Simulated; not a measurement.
## KNbO3: Te on a O site, symmetric start

Take a 15-atom supercell of KNbO₃ in the cubic perovskite structure (space group Pm-3m, No. 221; a = 3.9962 Å) at its relaxed geometry as the base.

Modification: a neutral Te on a O site, symmetric start, atoms relaxed at fixed cell.

The values are results of r2SCAN, PAW, 500 eV (spin-orbit coupling left out), not measurements. Γ-centred 4×5×5 mesh, Fermi–Dirac width 0.01 eV.

```tsv
quantity	base	changed	shift
energy gained by relaxation	–	9.50 eV	–
mean distance from the defect site to its nearest host atoms	2.00 Å	2.40 Å	+0.40 Å
```

Final structure:

```
K3Nb3TeO8
1.0
    3.99620    -3.99620    -3.99620
    0.00000     3.99620    -3.99620
    3.99620     0.00000     3.99620
K Nb Te O
3 3 1 8
Direct
  0.00503   0.99569   0.99139
  0.66667   0.66667   0.33333
  0.32831   0.33764   0.67528
  0.86949   0.36536   0.73072
  0.46384   0.96797   0.93595
  0.16667   0.66667   0.33333
  0.66667   0.16667   0.33333
  0.37609   0.78872   0.57744
  0.95724   0.54461   0.08923
  0.03456   0.52950   0.55932
  0.66667   0.16667   0.83333
  0.29878   0.80383   0.10734
  0.03456   0.02982   0.55932
  0.66667   0.66667   0.83333
  0.29878   0.30351   0.10734
```

Other magnetic orders, which the real material may have, were not ruled out. The cell is small, so the values are those of an ordered compound at a high defect concentration; dilute-limit values will differ. A case with no gap was solved on a k-mesh chosen for an insulator, which is coarse for it. The defect started on the symmetric site and kept its symmetry, so it may sit on a saddle. Starting moments died away, wholly or in part, for Te on a O site; another magnetic solution may exist. No Hubbard U is applied, and correlation can decide whether such a compound is a metal. Many cubic perovskites are stable only at high temperature; tilts and polar distortions were not tested. The defect cell is spin-polarised and ends with 0.0 μB. This is not the structure that KNbO3 has at room temperature and ambient pressure.
